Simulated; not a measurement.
Start of a relaxation of (AlN)4/(TiN)10 rock salt (001) superlattice on AlN (AlN held in this type, which need not be the stable form):

```xyz
28
Lattice="2.8783 0.0000 0.0000 0.0000 2.8783 0.0000 0.0000 0.0000 30.0239" Properties=species:S:1:pos:R:3 pbc="T T T"
Al     0.0000     0.0000     0.0000
N      1.4392     1.4392     0.0000
Al     1.4392     1.4392     2.0353
N      0.0000     0.0000     2.0353
Al     0.0000     0.0000     4.0705
N      1.4392     1.4392     4.0705
Al     1.4392     1.4392     6.1058
N      0.0000     0.0000     6.1058
Ti     0.0000     0.0000     8.2175
N      1.4392     1.4392     8.2175
Ti     1.4392     1.4392    10.4058
N      0.0000     0.0000    10.4058
Ti     0.0000     0.0000    12.5941
N      1.4392     1.4392    12.5941
Ti     1.4392     1.4392    14.7824
N      0.0000     0.0000    14.7824
Ti     0.0000     0.0000    16.9707
N      1.4392     1.4392    16.9707
Ti     1.4392     1.4392    19.1590
N      0.0000     0.0000    19.1590
Ti     0.0000     0.0000    21.3472
N      1.4392     1.4392    21.3472
Ti     1.4392     1.4392    23.5355
N      0.0000     0.0000    23.5355
Ti     0.0000     0.0000    25.7238
N      1.4392     1.4392    25.7238
Ti     1.4392     1.4392    27.9121
N      0.0000     0.0000    27.9121
```

All values below come from PBE (plane waves to 420 eV, PAW). Scalar-relativistic, without spin–orbit coupling; the runs are not spin-polarised. Its k-point mesh 13×13×2, Fermi–Dirac width 0.05 eV.

Held fixed: cell quantities a, b, angles; free forces relaxed under 0.02 eV/Å.

**Question.** What does it relax into, and how much energy is released?

**Answer.** The energy falls by 0.333 eV, and the end has space group P4/nmm, which the start had and the run cannot lower.

```xyz
28
Lattice="2.8783 0.0000 0.0000 0.0000 2.8783 0.0000 0.0000 0.0000 29.9063" Properties=species:S:1:pos:R:3 pbc="T T T"
Al     0.0000     0.0000    -0.0177
N      1.4392     1.4392    -0.0136
Al     1.4392     1.4392     2.0229
N      0.0000     0.0000     2.0228
Al     0.0000     0.0000     4.0589
N      1.4392     1.4392     4.0591
Al     1.4392     1.4392     6.0996
N      0.0000     0.0000     6.0954
Ti     0.0000     0.0000     8.3321
N      1.4392     1.4392     8.1758
Ti     1.4392     1.4392    10.3908
N      0.0000     0.0000    10.4490
Ti     0.0000     0.0000    12.5791
N      1.4392     1.4392    12.5833
Ti     1.4392     1.4392    14.7663
N      0.0000     0.0000    14.7332
Ti     0.0000     0.0000    16.8753
N      1.4392     1.4392    16.9318
Ti     1.4392     1.4392    19.1128
N      0.0000     0.0000    19.0564
Ti     0.0000     0.0000    21.2219
N      1.4392     1.4392    21.2550
Ti     1.4392     1.4392    23.4090
N      0.0000     0.0000    23.4049
Ti     0.0000     0.0000    25.5973
N      1.4392     1.4392    25.5392
Ti     1.4392     1.4392    27.6560
N      0.0000     0.0000    27.8124
```
